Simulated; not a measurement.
Terminations of the (0001) surface of hcp Hf, measured from the surface 'clean 1x1'. Atoms come from or go to: Au: fcc Au, Cr: bcc Cr, antiferromagnetic, Cu: fcc Cu, Fe: bcc Fe, ferromagnetic, Hf: hcp Hf, Nb: bcc Nb, Pt: fcc Pt, Rh: fcc Rh, Sc: hcp Sc, Ta: bcc Ta, Ti: hcp Ti, Zr: hcp Zr. ΔE is the energy of forming the row's surface from that one (negative: more stable at these reservoirs); the vacuum level's shift is aligned on the shared bottom. No zero-point or thermal terms. These are constructed structures in small cells; real faces may alloy, dewet or reconstruct in larger ones, and not all known structures of the face are among them. Slabs of about 12 Å with all that they carry, Fermi-Dirac smearing of 0.1 eV. Bottom of the slabs: a bare face, its two planes held. Relaxed from the named starts with such symmetry as they have, on meshes of like density; energies extrapolated to zero smearing; no spin-orbit coupling, no U. Spin-polarised runs, if any, are marked in brackets, and their order is one that fits the cell; the others ran without spin. A dash marks a value that is undefined for that row (no clear gap, or no work function of a gapped slab) or was not read reliably on its mesh.

These are PBE (plane waves to 420 eV, PAW) values and carry that method's errors.

| surface | atoms added per 1x1 | ΔE per 1x1 (eV) | shift of the vacuum level (eV) | work function (eV) |
|---|---|---|---|---|
| one row in 3 of the top plane missing | -0.333 Hf | 0.22 | -0.76 | 3.57 |
| a layer of Zr in place of the second plane | -1 Hf, +1 Zr | (withheld) | -0.05 | 4.28 |
| a pseudomorphic layer of Rh in the host's stacking | +1 Rh | (withheld) | -0.09 | 4.24 |
| a pseudomorphic layer of Au in the host's stacking | +1 Au | -1.00 | -0.46 | 3.87 |
| a layer of Ta in place of the second plane | -1 Hf, +1 Ta | (withheld) | -0.16 | 4.16 |
| a layer of Cr in place of the second plane (1 Hf–Hf bonds formed) [spin, 1.6 μB a cell] | +1 Cr, -1 Hf | 0.99 | -0.22 | 4.11 |
| a pseudomorphic layer of Pt in the host's stacking | +1 Pt | -1.17 | 0.17 | 4.50 |
| a layer of Sc in place of the second plane | -1 Hf, +1 Sc | 0.09 | -0.03 | 4.31 |
| a pseudomorphic layer of Nb in the host's stacking | +1 Nb | (withheld) | 0.01 | 4.34 |
| a layer of Ti in place of the second plane | -1 Hf, +1 Ti | 0.11 | -0.06 | 4.27 |
| a layer of Fe in place of the second plane (1 Hf–Hf bonds formed) [spin, 0.6 μB a cell] | +1 Fe, -1 Hf | 0.22 | -0.36 | 3.97 |
| a layer of Cu in place of the second plane | +1 Cu, -1 Hf | 0.62 | -0.15 | 4.19 |

Fill in the missing entries.


- a layer of Zr in place of the second plane, ΔE per 1x1 (eV): 0.03
- a pseudomorphic layer of Rh in the host's stacking, ΔE per 1x1 (eV): -0.79
- a layer of Ta in place of the second plane, ΔE per 1x1 (eV): 0.50
- a pseudomorphic layer of Nb in the host's stacking, ΔE per 1x1 (eV): 0.75
